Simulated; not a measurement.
Consider CdTe in the rock salt structure (space group Fm-3m, No. 225; a = 6.024 Å; a model cell; relaxed with 0.1 eV smearing). Axes: x, y, z lie along the cube axes.

Computed with DFT with PBE-D3(BJ), PAW potentials and a 420 eV plane-wave cutoff, no SOC.

Strains are applied to the cell and any free atomic positions relax; under biaxial strain the out-of-plane vector relaxes too.

One change was made to it. Results:

| quantity | base | after |
|---|---|---|
| energy relative to the base (free energy F) | 0 meV/atom | +32 meV/atom |
| pressure (mean of the normal stresses, compression positive) | 0.0 GPa | -2.6 GPa |
| band gap | zero | zero |

Q: Name the change that was made.
A. isotropic strain +0.82 %
B. biaxial strain −4.89 %, plane normal [001], relaxed out of plane
C. strain tensor (xx, yy, zz, yz, xz, xy) = (−0.73, +2.35, −0.50, −0.26, +0.23, −0.27) %
D. biaxial strain +4.42 %, plane normal [001], relaxed out of plane

A: D, biaxial strain +4.42 %, plane normal [001], relaxed out of plane. For comparison, the energy relative to the base in the other runs: strain tensor (xx, yy, zz, yz, xz, xy) = (−0.73, +2.35, −0.50, −0.26, +0.23, −0.27) % gives +4.0 meV/atom; biaxial strain −4.89 %, plane normal [001], relaxed out of plane gives +57 meV/atom; isotropic strain +0.82 % gives +2.7 meV/atom.

Stability against distortions was not tested. The base started in Pnma and relaxed to Fm-3m at this level. The final runs are not spin-polarised. This is not the structure that CdTe has at room temperature and ambient pressure.
